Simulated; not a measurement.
Input:

Host crystal: wurtzite GaN, with a band gap (PBE, scalar-relativistic without spin-orbit coupling).

End structure of SiH3 on the 1x1 (10-10) surface of wurtzite GaN (cut with top plane Ga + N), one in a 2x1 cell, started at the site 'hollow Ga-Ga-N-N':

```yaml
crystal:
  lattice:
    - [6.43695, 0.00000, 0.00000]
    - [0.00000, 5.24310, 0.00000]
    - [0.00000, 0.00000, 28.50000]
  atoms:
    - { symbol: Ga, position: [0.25000, 0.02811, 0.34683] }
    - { symbol: Ga, position: [0.75000, 0.02811, 0.34683] }
    - { symbol: N, position: [0.25000, 0.37330, 0.33765] }
    - { symbol: N, position: [0.75000, 0.37330, 0.33765] }
    - { symbol: Ga, position: [0.00000, 0.49269, 0.36591] }
    - { symbol: Ga, position: [0.50000, 0.49269, 0.36591] }
    - { symbol: N, position: [0.00000, 0.86834, 0.36879] }
    - { symbol: N, position: [0.50000, 0.86834, 0.36879] }
    - { symbol: Ga, position: [0.00000, 0.00004, 0.43656] }
    - { symbol: Ga, position: [0.50000, 0.00004, 0.43656] }
    - { symbol: N, position: [0.00000, 0.37432, 0.43473] }
    - { symbol: N, position: [0.50000, 0.37432, 0.43473] }
    - { symbol: Ga, position: [0.25000, 0.49484, 0.46645] }
    - { symbol: Ga, position: [0.75000, 0.49484, 0.46645] }
    - { symbol: N, position: [0.25000, 0.87236, 0.46737] }
    - { symbol: N, position: [0.75000, 0.87236, 0.46737] }
    - { symbol: Ga, position: [0.25000, 0.99666, 0.53298] }
    - { symbol: Ga, position: [0.74997, 0.99610, 0.53342] }
    - { symbol: N, position: [0.24999, 0.37277, 0.53231] }
    - { symbol: N, position: [0.74999, 0.37323, 0.53263] }
    - { symbol: Ga, position: [0.00210, 0.49769, 0.56414] }
    - { symbol: Ga, position: [0.49788, 0.49770, 0.56413] }
    - { symbol: N, position: [0.00218, 0.87361, 0.56555] }
    - { symbol: N, position: [0.49777, 0.87362, 0.56556] }
    - { symbol: Ga, position: [0.99464, 0.99482, 0.63207] }
    - { symbol: Ga, position: [0.50525, 0.99479, 0.63209] }
    - { symbol: N, position: [0.00145, 0.36982, 0.63054] }
    - { symbol: N, position: [0.49848, 0.36981, 0.63054] }
    - { symbol: Ga, position: [0.24996, 0.48547, 0.66568] }
    - { symbol: Ga, position: [0.74996, 0.52426, 0.65259] }
    - { symbol: N, position: [0.24994, 0.87545, 0.66459] }
    - { symbol: N, position: [0.74997, 0.87148, 0.66205] }
    - { symbol: Si, position: [0.24945, 0.91759, 0.72662] }
    - { symbol: H, position: [0.44023, 0.80455, 0.74806] }
    - { symbol: H, position: [0.24949, 0.20399, 0.73564] }
    - { symbol: H, position: [0.05938, 0.80254, 0.74801] }
```

Slab: 36 atoms, 9.3 Å thick at the start under the adsorbate (thin: gaps and levels are the slab's own); k 3x4x1, smearing 0.01 eV, dipole-corrected; single point; no symmetry held, on the structure that PBE left; spin-polarised, ending with about 0.5 μB a cell, a value that depends on the mesh; orders that need a larger cell were not tried, no spin-orbit, no U, no dispersion correction. The slab shows no gap over 0.04 eV on its mesh. The program's check for a lower electronic state was not made. At the end it is bonded to N. In PBE it is, or lies within 0.03 eV of, the lowest of the starts that converged; the order may differ at this level.

A negative adsorption energy means that the adsorbate is more stable on the surface than in its reference.

Problem. Give the work function of the top face at the level r2SCAN, at the PBE geometry and the start's symmetry run with an electronic-structure code.

Solution. 3.73 eV

Problem. What change of the step from the bottom to the top vacuum level, against the clean slab does r2SCAN, at the PBE geometry and the start's symmetry give?

Solution. -0.15 eV

Problem. What is the computed adsorption energy against SiH4(g) − ½ H2(g) at the same level (r2SCAN, at the PBE geometry and the start's symmetry)?

Solution. -0.66 eV
